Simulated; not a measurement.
The slab is C(111) 1x1 surface, 12 top atoms, 3 bilayers, bottom bilayer H-capped and fixed, every top atom capped by H; cell 7.5 x 8.7 Å; about 5 Å thick over the host's atoms, 36 atoms held. Level of theory: PBE-D3(BJ) (plane waves to 420 eV, PAW). Sampling: 2x1x1 k points. The slab states were run without spin polarisation. Slab thickness, cell and mesh are as stated and are not converged limits. No zero-point or entropy terms are included. Each state was relaxed from one prepared geometry.

One TMG a cell is brought to C(111):H. Relaxed result near the molecule:

```csv
atom,x (Å),y (Å),z (Å)
H(14),0.000,8.708,7.819
H(15),1.258,2.173,7.819
H(30),0.001,4.354,7.819
H(31),1.257,6.530,7.814
H(46),2.516,8.709,7.819
H(47),3.773,2.173,7.818
H(62),2.514,4.353,7.816
H(63),3.772,6.532,7.815
H(78),5.030,8.710,7.819
H(94),5.029,4.352,7.818
H(95),6.290,6.533,7.818
Ga(a0),2.799,5.549,10.444
C(a1),2.541,3.587,10.536
H(a2),3.363,3.040,10.056
H(a3),2.517,3.285,11.595
H(a4),1.592,3.271,10.082
C(a5),1.233,6.755,10.555
H(a6),0.316,6.282,10.181
H(a7),1.064,7.009,11.614
H(a8),1.393,7.697,10.017
C(a9),4.643,6.271,10.502
H(a10),4.960,6.345,11.554
H(a11),5.351,5.602,9.995
H(a12),4.723,7.272,10.061
```

Task: What is the adsorption energy against the free TMG and the slab before, and how much of it is dispersion?

Result: -0.47 eV (negative: bound); the D3 term gives -0.52 eV of it. Its closest contacts to the rest of the cell: H(a2)...H(47) 2.43 Å, H(a8)...H(31) 2.50 Å, H(a11)...H(94) 2.53 Å.

Here TMG is trimethylgallium.
